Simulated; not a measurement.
A 16-atom cell of (Ru,W) started in the hexagonal close-packed structure, site fractions Ru 0.500, W 0.500, short-range order 0.00 in the first shell of the mixed sites (0 is random, a negative value favours unlike neighbours), space group P1 at the end. The mixed sublattice has 16 sites.

The mixing enthalpy is taken against end members started in the hexagonal close-packed type and relaxed, cell shape included, with 16 atoms and the same mesh. Ru stayed hexagonal close-packed. W, whose stable form is body-centred cubic, left the hexagonal close-packed start for an orthorhombic structure (Cmcm) of much lower energy than that start, so the mixing enthalpy and Ω also hold a difference in structure and aren't those of a purely hexagonal close-packed solution.

Level of theory: r2SCAN (plane waves to 500 eV, PAW). Spin–orbit coupling is left out; the runs are not spin-polarised. Its k-point mesh 6×6×6, Fermi–Dirac width 0.05 eV.

| cell | energy at zero smearing (eV) |
|---|---|
| Ru | -94251.282 |
| W | -166348.661 |
| RuW | -130302.177 |

Q: Work out the mixing enthalpy per mixed site and the interaction parameter Ω of a regular solution.

A: With x = 8/16 of the second end member, ΔH = [-130302.177 − 8/16 × (-94251.282) − 8/16 × (-166348.661)] / 16 = -138 meV against the separate end members. Ω = ΔH / x(1 − x) = -551 meV.
